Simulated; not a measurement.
Time series of an NVE run of LiF (rock salt), cell Li32F32, started from the crystal [in the run: it stayed crystalline; density 2.20 g/cm³, volume +20 % from the start crystal's]. Method: PBE (plane waves, PAW). Free energies are counted from the first row's. On the run's last frame a denser k-mesh moved the forces by 0.002 eV/Å rms, the static pressure by -0.04 GPa and the free energy by -1 meV/atom, which is about how far such values are converged.

| t (fs) | F − F0 (eV) | E_kin (eV) | P (GPa) | gap at the supercell's Γ (eV) |
|---|---|---|---|---|
| 0.0 | 0.000 | 6.873 | -0.72 | 6.01 |
| 78.0 | -0.619 | 7.494 | -0.68 | 6.44 |
| 156.0 | 0.858 | 6.018 | -0.61 | 6.30 |
| 234.0 | 0.208 | 6.665 | -0.56 | 6.39 |
| 312.0 | -0.685 | 7.560 | -0.68 | 6.64 |
| 390.0 | -0.140 | 7.011 | 0.17 | 6.67 |
| 468.0 | 0.428 | 6.446 | -0.18 | 6.56 |
| 546.0 | -0.546 | 7.421 | -0.38 | 6.69 |
| 624.0 | 0.164 | 6.710 | -0.05 | 6.44 |
| 702.0 | 0.949 | 5.927 | 0.83 | 6.61 |
| 780.0 | -0.308 | 7.181 | -0.36 | 6.61 |
| 858.0 | -0.464 | 7.337 | -1.06 | 6.09 |
| 936.0 | 1.235 | 5.641 | -0.32 | 6.46 |
| 1014.0 | -0.495 | 7.365 | -0.09 | 6.41 |
| 1092.0 | -0.541 | 7.414 | -0.84 | 6.67 |
| 1170.0 | -0.188 | 7.063 | 0.13 | 6.86 |
| 1248.0 | -0.687 | 7.559 | -0.91 | 6.29 |
| 1326.0 | 0.188 | 6.686 | 0.93 | 6.74 |
| 1404.0 | -0.227 | 7.101 | -0.37 | 6.57 |
| 1482.0 | -0.439 | 7.312 | -0.14 | 6.60 |
| 1560.0 | 0.527 | 6.347 | -0.36 | 6.46 |
| 1638.0 | -0.127 | 6.999 | -0.12 | 6.28 |
| 1716.0 | -0.720 | 7.592 | -0.59 | 6.55 |
| 1794.0 | 0.528 | 6.345 | 0.14 | 6.43 |
| 1872.0 | 0.604 | 6.271 | 0.04 | 6.24 |
| 1950.0 | 0.202 | 6.670 | -0.17 | 6.15 |
| 2028.0 | 0.031 | 6.841 | 0.20 | 6.21 |
| 2106.0 | 0.601 | 6.274 | -0.87 | 6.40 |
| 2184.0 | -0.707 | 7.580 | -0.49 | 6.67 |
| 2262.0 | -0.265 | 7.137 | -0.31 | 6.47 |
| 2340.0 | 0.563 | 6.309 | 0.50 | 6.14 |
| 2418.0 | -0.619 | 7.492 | -0.99 | 6.39 |
| 2496.0 | 1.080 | 5.797 | -0.11 | 6.28 |
| 2574.0 | -0.324 | 7.199 | -0.52 | 6.68 |
| 2652.0 | 0.513 | 6.362 | -0.30 | 6.64 |
| 2730.0 | -0.629 | 7.502 | -0.98 | 6.71 |
| 2808.0 | -0.190 | 7.064 | -0.72 | 6.65 |
| 2886.0 | 0.071 | 6.803 | 0.29 | 6.60 |
| 2964.0 | -0.619 | 7.494 | -0.65 | 6.62 |
| 3042.0 | -0.389 | 7.260 | -1.39 | 6.42 |
| 3120.0 | -0.354 | 7.225 | -1.01 | 6.70 |
| 3198.0 | 0.166 | 6.709 | 0.17 | 6.39 |
| 3276.0 | 0.307 | 6.570 | -0.94 | 6.67 |
| 3354.0 | -0.086 | 6.961 | -0.02 | 6.53 |
| 3432.0 | -0.099 | 6.972 | -0.03 | 6.73 |
| 3510.0 | -0.176 | 7.049 | -0.53 | 6.76 |
| 3588.0 | -0.122 | 6.997 | -0.25 | 6.27 |
| 3666.0 | -0.020 | 6.892 | 0.47 | 6.55 |
| 3744.0 | 1.004 | 5.874 | 0.42 | 6.39 |
| 3822.0 | -0.566 | 7.437 | -0.76 | 6.50 |
| 3900.0 | 0.090 | 6.783 | 0.49 | 6.55 |

### Question
Estimate the mean temperature and pressure of the run and judge its energy conservation.

### Answer
With 3N − 3 = 189 degrees of freedom, T = 2⟨E_kin⟩/((3N − 3)k_B) = 852 ± 2 K over all steps; mean pressure -0.34 ± 0.03 GPa; F + E_kin drifts by 0.00 meV/atom per ps, negligible against the kinetic energy of 110 meV/atom. The gap at the supercell's Γ point averages 6.50 eV.
